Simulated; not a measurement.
Step 3 of the relaxation of Ce on the Sr site in rock-salt SrO, charge +1: positions (Å) and forces (eV/Å). Computed with PBE, PAW (plane waves to 420 eV). 2×2×2 shifted k-points, spin-polarised from a moment of 1 μB. The relaxation began from the geometry relaxed at the charge before, with small random moves.

```
64
Lattice="10.3905 0.0000 0.0000 0.0000 10.3905 0.0000 0.0000 0.0000 10.3905" Properties=species:S:1:pos:R:3:forces:R:3 pbc="T T T"
Ce    -0.0008    -0.0081     0.0050    0.1015    0.0188   -0.0465
Sr     0.0051     2.6007     2.6099    0.0149   -0.0122   -0.0483
Sr     2.6181    -0.0038     2.6120   -0.0548   -0.0194   -0.0616
Sr     2.6173     2.5984     0.0003   -0.0540   -0.0144   -0.0019
O      0.0069    -0.0029     2.4196   -0.0023   -0.0023    0.3561
O      0.0075     2.4182    -0.0041   -0.0013    0.3421    0.0184
O      2.4381    -0.0072     0.0000    0.3282    0.0109   -0.0052
O      2.5972     2.5854     2.5887    0.0416    0.0391    0.0462
Sr     0.0063    -0.0057     5.1971   -0.0061   -0.0026   -0.0047
Sr     0.0119     2.6033     7.7806   -0.0397   -0.0372    0.0412
Sr     2.6110    -0.0024     7.7783   -0.0200   -0.0249    0.0528
Sr     2.6098     2.5991     5.1938   -0.0127   -0.0113   -0.0020
O      0.0043    -0.0050     7.9589    0.0112   -0.0055   -0.3174
O      0.0071     2.5626     5.1930   -0.0005    0.0240   -0.0027
O      2.5743    -0.0044     5.1934    0.0242    0.0014    0.0040
O      2.5951     2.5849     7.7990    0.0506    0.0406   -0.0431
Sr     0.0081     5.1876    -0.0009    0.0057    0.0012   -0.0018
Sr     0.0081     7.7702     2.6097   -0.0030    0.0726   -0.0470
Sr     2.6115     5.1907     2.6026   -0.0268   -0.0040   -0.0232
Sr     2.6178     7.7760    -0.0055   -0.0595    0.0507    0.0223
O      0.0058     5.1929     2.5645   -0.0014   -0.0184    0.0320
O      0.0066     7.9658     0.0011   -0.0050   -0.3598   -0.0098
O      2.5733     5.1915    -0.0010    0.0343   -0.0103   -0.0021
O      2.5961     7.7944     2.5902    0.0501   -0.0408    0.0421
Sr     0.0064     5.1908     5.1945    0.0032   -0.0075    0.0004
Sr     0.0009     7.7756     7.7808    0.0308    0.0413    0.0413
Sr     2.6104     5.1901     7.7855   -0.0201    0.0022    0.0199
Sr     2.6099     7.7815     5.1940   -0.0155    0.0176    0.0079
O      0.0066     5.1899     7.8223   -0.0020    0.0050   -0.0275
O      0.0066     7.8187     5.1928   -0.0028   -0.0303    0.0088
O      2.5943     5.1906     5.1936    0.0077   -0.0015    0.0021
O      2.5966     7.7948     7.7999    0.0399   -0.0401   -0.0485
Sr     5.1955    -0.0050    -0.0014   -0.0054    0.0009   -0.0059
Sr     5.2017     2.5999     2.6031   -0.0042   -0.0202   -0.0152
Sr     7.7872     0.0002     2.6088    0.0399   -0.0348   -0.0263
Sr     7.7872     2.6107    -0.0008    0.0520   -0.0684   -0.0175
O      5.2023    -0.0051     2.5651    0.0047    0.0057    0.0227
O      5.2024     2.5620    -0.0014    0.0051    0.0236    0.0050
O      7.9958    -0.0059     0.0007   -0.4321    0.0024    0.0000
O      7.8059     2.5840     2.5895   -0.0415    0.0501    0.0392
Sr     5.2021    -0.0049     5.1952    0.0042   -0.0003    0.0060
Sr     5.2028     2.5988     7.7855    0.0005   -0.0223    0.0148
Sr     7.7904    -0.0083     7.7815    0.0297    0.0292    0.0279
Sr     7.7931     2.5995     5.1944    0.0210   -0.0227    0.0172
O      5.2032    -0.0041     7.8228   -0.0047   -0.0035   -0.0212
O      5.2012     2.5826     5.1941    0.0024    0.0109   -0.0036
O      7.8308    -0.0054     5.1929   -0.0265    0.0033    0.0025
O      7.8058     2.5862     7.7993   -0.0410    0.0413   -0.0403
Sr     5.2008     5.1903    -0.0013   -0.0073   -0.0035   -0.0040
Sr     5.2008     7.7820     2.6027   -0.0010    0.0211   -0.0095
Sr     7.7922     5.1904     2.6029    0.0243    0.0007   -0.0095
Sr     7.7847     7.7748     0.0044    0.0597    0.0356   -0.0172
O      5.2012     5.1904     2.5860    0.0055   -0.0010    0.0064
O      5.2038     7.8201    -0.0020    0.0014   -0.0298    0.0044
O      7.8314     5.1880    -0.0009   -0.0335    0.0118    0.0036
O      7.8059     7.7941     2.5886   -0.0454   -0.0405    0.0431
Sr     5.2010     5.1897     5.1939    0.0006    0.0045    0.0044
Sr     5.2017     7.7813     7.7853   -0.0021    0.0262    0.0123
Sr     7.7937     5.1899     7.7848    0.0171   -0.0053    0.0201
Sr     7.7925     7.7813     5.1939    0.0167    0.0245   -0.0101
O      5.2012     5.1902     7.8031    0.0036    0.0025   -0.0108
O      5.2023     7.8002     5.1938   -0.0020   -0.0173    0.0008
O      7.8105     5.1900     5.1946   -0.0125    0.0016   -0.0035
O      7.8069     7.7967     7.7995   -0.0456   -0.0514   -0.0382
```

The cell's energy here lies 0.046 eV above the relaxed end, reached after 5 steps.
